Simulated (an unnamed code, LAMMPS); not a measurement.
**Σ41 (338) [1-10] symmetric tilt, annealed from start 2, in Si (diamond structure)**

Cell 35.03 × 15.47 × 26.38 Å, Si688, 688 atoms. Prepared with modified Tersoff potential of Kumagai et al. (Si.tersoff.mod) (LAMMPS): 40 ps at 1250 K, cooling over 40 ps and minimisation with the cell free along the normal, at the potential's lattice parameter; then scaled to the PBE one. 

Computed with PBE, support functions at accuracy medium on the grid of 420 eV (PAW; the unnamed code).

Basis: localised support functions (accuracy medium) on a full density matrix. k-points: zone centre alone; occupations: Fermi-Dirac, 0.020 eV; spin polarisation not allowed. No spin-orbit coupling.

- energy over the perfect crystal(s), per atom = 88 meV/atom
- boundary energy (mean of two; the reference samples k-space alike but not identically) = 0.89 J/m²
- electronic character of the cell = no gap resolved at this smearing
- coordination (neighbours within 2.820 Å) = 0.7 % 3-fold, 96.5 % 4-fold, 2.8 % 5-fold
- Si-Si bonds, mean ± spread = 2.382 ± 0.051 Å
- bond angles, mean ± spread = 109.2° ± 8.1°
- pressure = -0.46 GPa
- cost of the final run = about 100 core-minutes (a rough figure), 23 SCF iterations, 14 GiB
